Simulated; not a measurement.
Consider a (001) superlattice of 1 unit cells of SrTiO3 and 8 of KTaO3 (both in the cubic perovskite type), in-plane lattice that of SrTiO3; the cell holds Sr1O27Ti1K8Ta8 (untilted, as the cell's symmetry holds it, where a distortion can lie lower; ending in P4mm, polar along the normal, so no longer cubic).

Level of theory: PBE (plane waves to 420 eV, PAW). Scalar-relativistic, without spin–orbit coupling; the runs are not spin-polarised. Its k-point mesh 9×9×1, Fermi–Dirac width 0.05 eV.

### Question
Predict its period.

### Answer
| Property | Result |
|---|---|
| period | 37.37 Å |
| in-plane lattice vector | 3.936 Å |
| strain of bulk KTaO3 held on this lattice, in plane and along the normal | -2.19 %, then +0.83 % |

The mean c/a is 1.05. In the superlattice Ta shifts against its oxygens along the normal, and the KTaO3 layers stretch well beyond the +0.83 % of the strained bulk.
